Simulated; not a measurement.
A bare Li wire along [110], 31 atoms a period, off equilibrium:

```xyz
31
Lattice="21.0000 0.0000 0.0000 0.0000 21.5000 0.0000 0.0000 0.0000 4.8649" Properties=species:S:1:pos:R:3 pbc="T T T"
Li     5.6351     7.3100     4.8649
Li     5.6351     9.0300     2.4324
Li     5.6351    10.7500     4.8649
Li     5.6351    12.4700     2.4324
Li     5.6351    14.1900     4.8649
Li     8.0676     5.5900     4.8649
Li     8.0676     7.3100     2.4324
Li     8.0676     9.0300     4.8649
Li     8.0676    10.7500     2.4324
Li     8.0676    12.4700     4.8649
Li     8.0676    14.1900     2.4324
Li     8.0676    15.9100     4.8649
Li    10.5000     5.5900     2.4324
Li    10.5000     7.3100     0.0000
Li    10.5000     9.0300     2.4324
Li    10.5000    10.7500     0.0000
Li    10.5000    12.4700     2.4324
Li    10.5000    14.1900     0.0000
Li    10.5000    15.9100     2.4324
Li    12.9324     5.5900     0.0000
Li    12.9324     7.3100     2.4324
Li    12.9324     9.0300     0.0000
Li    12.9324    10.7500     2.4324
Li    12.9324    12.4700     0.0000
Li    12.9324    14.1900     2.4324
Li    12.9324    15.9100     0.0000
Li    15.3649     7.3100     0.0000
Li    15.3649     9.0300     2.4324
Li    15.3649    10.7500     0.0000
Li    15.3649    12.4700     2.4324
Li    15.3649    14.1900     0.0000
```

The numbers are results of PBE (plane waves to 420 eV, PAW), not measurements. Mesh 1×1×14. No spin polarisation. It repeats along c; a and b span vacuum. An idealised model, cut from the bulk lattice. Fermi–Dirac width 0.05 eV.

**Question.** What forces act on the atoms (eV/Å, in the order given)?

**Answer.** 
```tsv
atom	Fx	Fy	Fz
Li1	0.056	0.019	0.000
Li2	0.094	0.091	0.000
Li3	0.059	0.000	0.000
Li4	0.094	-0.091	0.000
Li5	0.056	-0.019	0.000
Li6	0.163	-0.043	0.000
Li7	-0.097	0.069	0.000
Li8	-0.108	-0.079	0.000
Li9	-0.033	0.000	0.000
Li10	-0.108	0.079	0.000
Li11	-0.097	-0.069	0.000
Li12	0.163	0.043	0.000
Li13	0.000	-0.040	0.000
Li14	0.000	0.061	0.000
Li15	0.000	-0.036	0.000
Li16	0.000	0.000	0.000
Li17	0.000	0.036	0.000
Li18	0.000	-0.061	0.000
Li19	0.000	0.040	0.000
Li20	-0.163	-0.043	0.000
Li21	0.097	0.069	0.000
Li22	0.108	-0.079	0.000
Li23	0.033	0.000	0.000
Li24	0.108	0.079	0.000
Li25	0.097	-0.069	0.000
Li26	-0.163	0.043	0.000
Li27	-0.056	0.019	0.000
Li28	-0.094	0.091	0.000
Li29	-0.059	0.000	0.000
Li30	-0.094	-0.091	0.000
Li31	-0.056	-0.019	0.000
```
